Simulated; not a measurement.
Defect calculation: O_Se in monolayer 1H MoSe2

Calculation: PBE, PAW (plane waves to 420 eV). Set-up: 48-site cell; 3×3×1 Γ-centred k-points; start: the Se site; not converged in cell size.

Neighbours after relaxation, in Å: of the O atom: Mo 2.07, Mo 2.07, Mo 2.07, Se 2.85.

```csv
charge,moment (μB),point group,largest move off a lattice site (Å)
0,not spin-polarised,C3v,0.73
```

Point groups are those of the whole cell at tolerances of 0.03 and 0.1 Å ("near" where only the looser one holds); none is given for unsettled states.

All states together cost around 70 core-minutes (rough).
